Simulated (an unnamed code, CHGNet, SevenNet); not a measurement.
## Equilibrium lattice constant a of SnSb (Fm-3m, No. 225, 2 atoms in the cell; start mp-10635) at several levels of theory

No measured value is used here.

```json
[
 {"level (code)": "CHGNet 0.3.0", "value (Å)": "6.202"},
 {"level (code)": "SevenNet-0", "value (Å)": "6.204"},
 {"level (code)": "SevenNet-l3i5", "value (Å)": "6.192"},
 {"level (code)": "LDA (unnamed code)", "value (Å)": "6.039"},
 {"level (code)": "PBE (unnamed code)", "value (Å)": "6.190"},
 {"level (code)": "PBEsol (unnamed code)", "value (Å)": "6.086"},
 {"level (code)": "PBE-D3(BJ) (unnamed code)", "value (Å)": "6.098"}
]
```

CHGNet 0.3.0, SevenNet-0, SevenNet-l3i5, LDA, PBE, PBEsol, PBE-D3(BJ): the relaxation could not lower the start's symmetry, so the cell can be a saddle point above a distorted one. The unnamed code's density-functional and Hartree–Fock values are scalar-relativistic unless marked +SOC, with PAW data made under PBE.

Machine-learned potentials (CHGNet 0.3.0, SevenNet-0, SevenNet-l3i5) are trained on DFT data: a solid inside that data is no test of them.

A start named mp-… is a Materials Project structure, which need not be a measured phase.

The unnamed code is a quantum-chemistry and plane-wave program.
